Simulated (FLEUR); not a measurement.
## A self-consistent single point of ZrO2 (I4mm, 3 atoms in the cell) with FLEUR

Method of the run: PBE, all-electron FLAPW (FLEUR), scalar-relativistic valence run with FLEUR.

This input was run:

Input of the input generator:

```
ZrO2 crystal
&input film=f /
0.0000000000 4.8333997521 4.8333997521
4.8333997521 0.0000000000 4.8333997521
4.8333997521 4.8333997521 0.0000000000
1.0
1.0 1.0 1.0

3
40 0.0097740000 0.0097740000 -0.0097740000
8 0.2500000000 0.2500000000 0.2500000000
8 0.7500000000 0.7500000000 0.7500000000

&comp jspins=1 /
&kpt div1=4 div2=4 div3=4 gamma=t /
&end /
```

```xml
<?xml version="1.0" encoding="UTF-8" standalone="no"?>
<fleurInput fleurInputVersion="0.39">
   <comment>
      ZrO2 crystal                                                                                        
   </comment>
   <calculationSetup>
      <cutoffs Kmax="4.3" Gmax="17.2" GmaxXC="17.2" numbands="0"/>
      <scfLoop itmax="100" minDistance="0.00001" maxIterBroyd="99" imix="Anderson" alpha="0.05" precondParam="0.0" spinf="2.0"/>
      <coreElectrons ctail="T" frcor="F" kcrel="0" coretail_lmax="0"/>
      <xcFunctional name="pbe" relativisticCorrections="F"/>
      <magnetism jspins="1"/>
      <soc l_soc="F" theta="0.0" phi="0.0" spav="F"/>
      <expertModes spex="0" secvar="F"/>
      <geometryOptimization l_f="T" forcealpha="1.0" forcemix="BFGS" epsdisp="0.00001" epsforce="0.00001"/>
      <ldaU l_linMix="F" mixParam="0.05" spinf="1.0"/>
   </calculationSetup>
   <cell>
      <bzIntegration valenceElectrons="24.0" mode="hist" fermiSmearingEnergy="0.00036749">
         <kPointListSelection listName="default-1"/>
         <!-- k-points included here -->
         <xi:include xmlns:xi="http://www.w3.org/2001/XInclude" href="kpts.xml"> </xi:include>
      </bzIntegration>
      <!-- symmetry operations included here -->
      <xi:include xmlns:xi="http://www.w3.org/2001/XInclude" href="sym.xml"> </xi:include>
      <bulkLattice scale="1.0">
         <bravaisMatrix>
            <row-1>    0.0000000000000000     4.8333997521000001     4.8333997521000001</row-1>
            <row-2>    4.8333997521000001     0.0000000000000000     4.8333997521000001</row-2>
            <row-3>    4.8333997521000001     4.8333997521000001     0.0000000000000000</row-3>
         </bravaisMatrix>
      </bulkLattice>
   </cell>
   <atomSpecies>
      <species name="Zirconium (Zr)" element="Zr" atomicNumber="40">
         <mtSphere radius="2.46" gridPoints="849" logIncrement="0.015"/>
         <atomicCutoffs lmax="10" lnonsphr="8"/>
         <electronConfig flipSpins="F">
            <coreConfig>(1s1/2) (2s1/2) (2p1/2) (2p3/2) (3s1/2) (3p1/2) (3p3/2) (3d3/2) (3d5/2)</coreConfig>
            <valenceConfig>(4s1/2) (4p1/2) (4p3/2) (5s1/2) (4d3/2) (4d5/2)</valenceConfig>
            <stateOccupation state="(4d3/2)" spinUp="0.4" spinDown="0.4"/>
            <stateOccupation state="(4d5/2)" spinUp="0.6" spinDown="0.6"/>
         </electronConfig>
         <energyParameters s="5" p="5" d="4" f="4"/>
         <lo type="SCLO" l="0" n="4" eDeriv="0"/>
         <lo type="SCLO" l="1" n="4" eDeriv="0"/>
      </species>
      <species name="Oxygen (O)" element="O" atomicNumber="8">
         <mtSphere radius="1.39" gridPoints="481" logIncrement="0.022"/>
         <atomicCutoffs lmax="6" lnonsphr="4"/>
         <electronConfig flipSpins="F">
            <coreConfig>(1s1/2)</coreConfig>
            <valenceConfig>(2s1/2) (2p1/2) (2p3/2)</valenceConfig>
            <stateOccupation state="(2p1/2)" spinUp="0.6666666666667" spinDown="0.6666666666667"/>
            <stateOccupation state="(2p3/2)" spinUp="1.3333333333333" spinDown="1.3333333333333"/>
         </electronConfig>
         <energyParameters s="2" p="2" d="3" f="4"/>
      </species>
   </atomSpecies>
   <atomGroups>
      <atomGroup species="Zirconium (Zr)">
         <relPos label="                   1">.0097740000 .0097740000 -.0097740000</relPos>
         <force calculate="T" relaxXYZ="TTT"/>
      </atomGroup>
      <atomGroup species="Oxygen (O)">
         <relPos label="                   2">1.000/4.000 1.000/4.000 1.000/4.000</relPos>
         <relPos label="                   3">-1.000/4.000 -1.000/4.000 -1.000/4.000</relPos>
         <force calculate="T" relaxXYZ="TTT"/>
      </atomGroup>
   </atomGroups>
   <output dos="F" band="F" slice="F">
      <checks vchk="F" cdinf="F"/>
      <bandDOS minEnergy="-.5*Htr" maxEnergy="0.5*Htr" sigma="0.015" storeEVData="T"/>
      <vacuumDOS vacdos="F" integ="F" star="F" nstars="0" locx1="0.0" locy1="0.0" locx2="0.0" locy2="0.0" nstm="0" tworkf="0.0"/>
      <unfoldingBand unfoldBand="F" supercellX="1" supercellY="1" supercellZ="1"/>
      <plotting iplot="0" polar="F">
         <plot TwoD="T" vec1="  1.0  0.0  0.0" vec2="  0.0  1.0  0.0" vec3="  0.0  0.0  1.0" zero="  0.0  0.0  0.0" file="plot"/>
      </plotting>
      <chargeDensitySlicing numkpt="0" minEigenval="0.0" maxEigenval="0.0" nnne="0" pallst="F"/>
      <specialOutput eonly="F"/>
      <magneticCircularDichroism mcd="F" energyLo="-10.0" energyUp="0.0"/>
   </output>
  <!-- We include the file relax.xml here to enable relaxations (see documentation) -->
  <xi:include xmlns:xi="http://www.w3.org/2001/XInclude" href="relax.xml"> <xi:fallback/> </xi:include>
</fleurInput>
```

Log, with long lists cut:

```
      Welcome to FLEUR        (www.flapw.de)
      MaX-Release 8.1          (www.max-centre.eu)

 ========== k-point set info ==========
 Selected k-point list: default-1
 k-point list type: mesh
 4 x 4 x 4
 Number of k points: 13

 ------------Calculation Setup---------------------------
 Number of basis functions:          326
 Iteration:     1   Distance:      29.22128967 me/bohr^3
 Iteration:     2   Distance:      24.86985920 me/bohr^3
 Iteration:     3   Distance:       9.10138377 me/bohr^3
 Iteration:     4   Distance:      11.28233313 me/bohr^3
 Iteration:     5   Distance:       1.19543265 me/bohr^3
 Iteration:     6   Distance:       1.57238312 me/bohr^3
   [... 6 lines left out ...]
 Iteration:    13   Distance:       0.00106665 me/bohr^3
 Iteration:    14   Distance:       0.00051013 me/bohr^3
 Iteration:    15   Distance:       0.00007998 me/bohr^3
 Iteration:    16   Distance:       0.00005230 me/bohr^3
 Iteration:    17   Distance:       0.00000668 me/bohr^3
 Reset of history

 Run finished successfully
 Stop message:
   Structural relaxation: new displacements generated

[file out, last iteration]
             iter=     18
          p o t e n t i a l   g e n e r a t o r
[...]
          integral of pseudo charge density inside the slab=        0.000000   0.000000
     coulomb potential in the interstitial region:
          density-coulomb potential integrals
          total density-coulomb potenti    -5899.5356685960
          density-effective potential integrals for spin  1
          total density-effective poten   -6.0706018255E+03
          charge density-energy density integrals
          total charge density-energy d   -1.3150041915E+02
 Updated energy parameters for spin:           1
  Atom    1 5s branch from -1.35 to  2.64 htr. ; e_l =  0.2661
  Atom    1 5p branch from -0.47 to  3.32 htr. ; e_l =  0.3753
  Atom    1 4d branch from -5.83 to  0.93 htr. ; e_l =  0.3832
  Atom    1 4f branch from -9.99 to  2.34 htr. ; e_l =  0.6262
  Atom    1 4s branch from-14.28 to -1.35 htr. ; e_l(l -1.4082
  Atom    1 4p branch from-11.08 to -0.47 htr. ; e_l(l -0.6006
  Atom    2 2s branch from-18.19 to  1.08 htr. ; e_l = -0.3485
  Atom    2 2p branch from -9.99 to  1.42 htr. ; e_l =  0.0786
  Atom    2 3d branch from -9.99 to  6.32 htr. ; e_l =  0.3417
  Atom    2 4f branch from -9.99 to 10.89 htr. ; e_l =  0.5018
[...]
 fermi energy and band-weighting factors:
at   0.00000   0.00000   0.00000   k-weight:    0.015625
   19 eigenvalues :
   -1.409949   -0.594655   -0.594609   -0.594609   -0.308973   -0.218455    0.170317    0.170317
    0.170445    0.337596    0.338789    0.338789    0.482202    0.484192    0.598097    0.697886
    0.697886    0.698802    0.885385
   [... 2 blocks of this kind left out ...]

[...]
FERMIE:
          first approx. to ef    (T=0)  :   0.360120 htr   (energy of the highest occ. eigenvalue)
          number of occ. states  (T=0)  :        156
          first approx. to seigv (T=0)  :  -4.337304 htr
          sum of weights of occ. states :  12.000000
          sum of semicore charge        :   0.000000 e
FERHIS:  Fermi-Energy by histogram:
          bandgap                     :   0.122082 htr
          charge neutrality (T=0)     :   0.000000    (zero if the highest occ. eigenvalue is "entirely" occupied)
          no eigenvalues within 8 tkb of ef reverts to the t=0 k method.
          number of occ. states       :       156
          sum of the valence weights  :   12.000000
          entropy         :   0.000000 *kb htr/K =   0.00000 htr/K
          sum of val. single particle energies:        -4.3373037414 htr
 Direct bandgap for spin            1 :   0.13812091963006878       Htr
 at k-point            7  with k-vector    0.0000000000000000       0.50000000000000000       0.50000000000000000
          valence density: spin= 1
[...]
     l-like charge
     atom     s        p        d        f        total
 -->  1    2.13779  6.05469  1.15243  0.13168    9.51724
 -->  2    1.38838  3.11625  0.00434  0.00050    4.50955
          total charge for spin  1=   24.000000
          interst. charge =       5.463667
          mt charge=              9.517242    4.509545
          total charge  =   24.000000
          z= 40.     r(1)=  0.735714E-05     dx= 0.015000     m.t.index= 849
               n    l     j    energy       weight
               1.   0.   0.5 -654.1820      2.0000
               2.   0.   0.5  -90.1239      2.0000
               2.   1.   0.5  -82.4469      2.0000
   [... 6 lines left out ...]
          atom type    1  (spin 1)
          kinetic energy=  0.365045158594E+04     sum of the eigenvalues= -0.212403511123E+04
          0.00000758  electrons lost from core.
          z=  8.     r(1)=  0.360467E-04     dx= 0.022000     m.t.index= 481
               n    l     j    energy       weight
               1.   0.   0.5  -18.1899      2.0000
          atom type    2  (spin 1)
          kinetic energy=  0.583077828155E+02     sum of the eigenvalues= -0.363797388414E+02
          0.00000142  electrons lost from core.
          total charge for spin  1=   56.000000
          interst. charge =       5.463677
          mt charge=             37.517235    6.509544
          total charge  =   56.000000
          zc=    56.000000     qfix=    1.000000
     t o t a l  e n e r g y
          sum of eigenvalues =             -2201.1318926516
          density-coulomb potential int    -5899.5356685960
          density-effective potential i    -6070.6018254693
          charge density-ex.-corr.energ     -131.5004191478
          el.-nucl. inter. diff. m.t.       4328.5380950197
          Madelung term for atom type:       -25.9250984647
          el.-nucl. inter. diff. m.t.        172.9157484315
          Madelung term for atom type:       -10.7525857357
 ---->    total energy=                    -3749.9298482797 htr
 ---->    (input%tkb*entropy) TS=              0.0000000000 htr
 ---->    free energy=                     -3749.9298482797 htr
      extrapolation for T->0
 ---->    total electron energy=           -3749.9298482797 htr
 ***** TOTAL FORCES ON ATOMS *****
 TOTAL FORCE FOR ATOM TYPE=  1  X=  0.000   Y=  0.000   Z=  0.094
                       FX_TOT= 0.000000 FY_TOT= 0.000000 FZ_TOT=-0.004421
 TOTAL FORCE FOR ATOM TYPE=  2  X=  2.417   Y=  2.417   Z=  2.417
                       FX_TOT= 0.000000 FY_TOT= 0.000000 FZ_TOT= 0.002049
```

The run converged in 17 iterations. FLEUR gives forces in its relaxation mode, with a further iteration, so its stop message speaks of a relaxation.

The starting cell has typed, rounded lattice constants, without a prior relaxation at this level. Its lattice was rescaled by up to half a per cent. One atom was moved a little off its site on purpose. Values depend on the basis (sphere radii, cutoffs, local orbitals), which need not be converged.

Cost on one core of a shared machine: roughly 50 s.
